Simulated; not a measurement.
Start from WSe₂ (space group P6_3/mmc, No. 194; a = 3.230 Å, c = 12.411 Å; layered, stacked along the Cartesian z axis). Axes: x lies along a and z along c of the hexagonal cell.

Now apply this change: the cell is stretched by 0.60 % along x with no lateral relaxation, atoms relaxed at fixed cell.

Level of theory: PBEsol-D3(BJ), PAW, 420 eV (no SOC).

Q: Give the band edges at the high-symmetry points of the new zone, measured from its valence-band maximum.

A: 
| point | valence edge (eV) | conduction edge (eV) |
|---|---|---|
| Γ | 0.00 | 2.60 |
| Y | -1.09 | 2.15 |
| C₀ | -0.27 | 1.37 |
| Σ₀ | -0.27 | 1.37 |
| Z | -0.18 | 2.59 |
| A₀ | -0.52 | 1.37 |
| E₀ | -0.52 | 1.37 |
| T | -1.32 | 2.21 |
| S | -1.02 | 2.17 |
| R | -1.25 | 2.19 |

The gap is 0.68 eV, indirect, Γ → Σ₀–Γ (47 % along).

With W present, leaving out spin-orbit coupling can change the band edges. The cells carry an imposed strain or load. Whether these cells are dynamically stable was not tested. k-point labels follow each cell's own Brillouin zone.
